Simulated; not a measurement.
Input and output of a self-consistent single point for SiS₂ (Ibam, 6 atoms in the cell) (unnamed code).

Method of the run: PBE0, PAW files made with PBE (plane waves; the unnamed code).

```yaml
crystal:
  lattice:
    - [-2.82582, 4.82697, 2.72719]
    - [2.82582, -4.82697, 2.72719]
    - [2.82582, 4.82697, -2.72719]
  atoms:
    - { symbol: Si, position: [0.75000, 0.75000, 0.00000] }
    - { symbol: Si, position: [0.25000, 0.25000, 0.00000] }
    - { symbol: S, position: [0.88475, 0.79856, 0.68331] }
    - { symbol: S, position: [0.11525, 0.20144, 0.31669] }
    - { symbol: S, position: [0.61525, 0.29856, 0.91381] }
    - { symbol: S, position: [0.38475, 0.70144, 0.08619] }
```

Reference input (self-consistent single point, DFT, HSE06, plane waves, PAW files made with PBE): basis.ecutwfc = 420 eV; kpoints.mp_grid.grid = 4 4 4; kpoints.mp_grid.shift = 0.5 0.5 0.5; hamiltonian.xc = hse06; hamiltonian.pseudopotentials = {kind: paw} (the program's default PAW files); scf.occupations.method = fixed. This run's input differs from it in these lines:

Unnamed-code input:
```diff
@@ -18,3 +18,3 @@
 hamiltonian:
-  xc: hse06
+  xc: pbe0
   pseudopotentials: { paw: { folder: ./paw }, kind: paw }
```

Output, abridged:

```
   [... inner SCF lines left out ...]
SCF 1 stopped early in 5 iterations: F = -4883.668120 eV  dr2 = 6.77e-5
Functional: x = 0.75 pbe(κ = 0.804, μ = 0.2195149727645171) + 0.25 exact, c = pbe(β = 0.06672455060314922)
Exchange kernel: α = 0.2500, full range, Wigner–Seitz truncation, v(0) = 15559.8077 eV·Å³, q-mesh 4×4×4, nearest image of the exchange supercell L = 21.82 Å, …
SCF 2 stopped early in 6 iterations: F = -4888.212882 eV  dr2 = 1.01e-6
hybrid outer 1: dexx = +1.510e-2 eV, tail = 1.13e-5 eV
Exchange kernel: α = 0.2500, full range, Wigner–Seitz truncation, v(0) = 15559.8077 eV·Å³, q-mesh 4×4×4, nearest image of the exchange supercell L = 21.82 Å, …
SCF 3 converged in 4 iterations: F = -4888.212865 eV  dr2 = 2.16e-9
hybrid outer 2: dexx = +6.838e-7 eV, tail = 5.81e-9 eV, Δε = 5.81e-4 eV (about 1.50e-5 eV left of the loop's levels), ΔF = 1.84e-3 eV/Å (tail 2.22e-4)
hybrid SCF converged: 2 outer / 10 inner (+5 warm-up), last move |dexx| = 6.84e-7 eV, tail = 5.81e-9 eV
Stability not checked (fock_operator)
Free energy (F): -4888.212865 eV
Frozen-core exchange: fock
Internal energy: -4888.212865 eV  (E = F + TS)
E sigma→0 (E₀):  -4888.212865 eV
Fermi energy:    1.715153 eV
--- Forces (eV/Å), atoms counted from 1 ---
  atom   1  Si     0.00000000     0.00000000    -0.00000000
  atom   2  Si    -0.00000000     0.00000000     0.00000000
  atom   3  S     -0.57713808    -0.55673924     0.00000000
  atom   4  S      0.57713808     0.55673924     0.00000000
  atom   5  S     -0.57713808     0.55673924    -0.00000000
  atom   6  S      0.57713808    -0.55673924     0.00000000
--- Stress (GPa, compression-positive) ---
        3.726551      -0.000000      -0.000000
       -0.000000       3.714823       0.000000
       -0.000000       0.000000       5.225148
  P = ⅓ Tr σ = 4.2222 GPa (42.222 kbar)
  The stress holds the Pulay correction. Without it, at fixed plane waves, as pw.x and ABINIT print it: P = 4.2000 GPa
```

The run converged, with 15 iterations in all over 3 SCF loops. Against the reference run the pressure goes from 4.33 to 4.22 GPa, the largest force goes from 0.820 to 0.802 eV/Å and the gap on the mesh goes from 4.088 to 4.830 eV.

The starting cell comes from a database of computed structures (which also holds hypothetical and non-ambient phases and stackings), without a prior relaxation at this level. Its lattice was rescaled by a random factor within 2.5 % of one. With a pressure of about 4 GPa the cell is away from its equilibrium volume at this level. The unnamed code's pressure includes its estimate of the finite-basis (Pulay) stress. The shifted mesh does not hold Γ, so a gap read on it misses any band edge there.

Cost on one core of a shared machine: roughly 60 s.
